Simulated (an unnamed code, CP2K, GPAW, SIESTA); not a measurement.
the (001) slab of Y (cut from a parent of space group no. 194; 4 atoms in the cell) computed with different codes at matched settings

Self-consistent single point, at a second geometry (atoms moved at random). First geometry:

```
CELL_PARAMETERS angstrom
      3.63752     0.00000     0.00000
     -1.81876     3.15018     0.00000
      0.00000     0.00000    24.73850
ATOMIC_POSITIONS crystal
  Y  0.00000 0.00000 0.67662
  Y  0.00000 0.00000 0.44113
  Y  0.33333 0.66667 0.32338
  Y  0.66667 0.33333 0.55887
```

Second geometry:
```
Y
1.0
    3.63752     0.00000     0.00000
   -1.81876     3.15018     0.00000
    0.00000     0.00000    24.73850
Y
4
Direct
  0.01124   0.02209   0.67295
  0.00544   0.00395   0.44183
  0.31513   0.64808   0.32328
  0.66819   0.32587   0.56195
```

Shared settings, as the unnamed code writes them: kpoints.mp_grid.grid = 10 10 1; scf.occupations.method = gaussian; scf.occupations.width = 0.2 eV. Potentials and cutoffs stand in the table.

```
code                                                                                                                      model  ΔF from the first geometry (meV/atom)  largest force (eV/Å)       cutoff
------  -----------------------------------------------------------------------------------------------------------------------  -------------------------------------  --------------------  -----------
SIESTA  GGA PBE, numerical atomic orbitals DZP, PseudoDojo PBE standard norm-conserving potentials (rewritten from UPF to PSML)                                   -1.3                 0.268  grid 400 Ry
CP2K                                                    PBE, GPW, DZVP-MOLOPT-PBE-GTH basis, GTH-PBE potentials (POTENTIAL_UZH)                                   -0.2                 0.227  grid 500 Ry
GPAW                                                                               PBE, GPAW PAW datasets PBE (gpaw-data 1.0.1)                                   -1.5                 0.255       600 eV
unnamed                                                                                                          PBE, PAW files                                   -1.4                 0.256       420 eV
```

Size of the force on each atom (eV/Å): Sizes of forces hide their directions.

```tsv
code	Y1	Y2	Y3	Y4
SIESTA	0.105	0.192	0.268	0.181
CP2K	0.131	0.179	0.227	0.187
GPAW	0.096	0.180	0.255	0.169
unnamed code	0.098	0.181	0.256	0.171
```

On the unnamed code's run: the two faces of this cut differ, and no dipole correction was used.

The spread over the programs that give each value: ΔF from the first geometry within 1.3 meV/atom; largest force within 0.041 eV/Å.

SIESTA and CP2K use small atom-centred bases, whose incompleteness enters pressures, forces and empty levels differently from a plane-wave cutoff.

The starting cell was generated: these elements placed on a structure prototype, without a prior relaxation; it need not be a known phase or ordering of this composition. The slab is cut from that crystal, and its faces are unrelaxed. Its lattice was rescaled in the plane by a random factor within 2.5 % of one. For this run, on top of that: atoms moved at random.

Keys are those of the unnamed code.
